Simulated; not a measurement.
Start from PbTiO3 (space group P4mm, No. 99).

```yaml
crystal:
  lattice:
    - [3.84192, 0.00000, 0.00000]
    - [0.00000, 3.84192, 0.00000]
    - [0.00000, 0.00000, 4.48707]
  atoms:
    - { symbol: Ti, position: [0.50000, 0.50000, 0.47506] }
    - { symbol: Pb, position: [0.00000, 0.00000, 0.02361] }
    - { symbol: O, position: [0.50000, 0.50000, 0.86311] }
    - { symbol: O, position: [0.50000, 0.00000, 0.37211] }
    - { symbol: O, position: [0.00000, 0.50000, 0.37211] }
```

All numbers come from plane-wave PAW DFT at the r2SCAN level (unnamed code 500 eV), scalar-relativistic without spin-orbit coupling.

Before the change:

```
Quantity                         Value
-----------------------------  -------
Width of the top valence band  1.61 eV
```

Perturbation: cell and atoms relaxed at a pressure of 50 GPa.

Question: How does this affect the width of the top valence band and hole mass?

Answer: The width of the top valence band grows by 0.40 eV (1.61 eV → 2.01 eV); the hole mass amounts to 0.19 mₑ along k, 0.70 mₑ across (at X).

Spin-orbit coupling, missing from the scalar runs, can matter with Pb. The levels and masses belong to the bands next to the band gap. Load acts through the strain it causes; cell and atoms are relaxed under it. Effective masses come from finite differences of ±0.01 Å⁻¹. Along k means along the line from Γ to the band edge. Stability against distortions was not tested. No other phases were tried under pressure. The final runs are not spin-polarised. Along this pressure series the structure jumps between pressure 30 GPa and pressure 50 GPa; cells beyond that are another form of it.
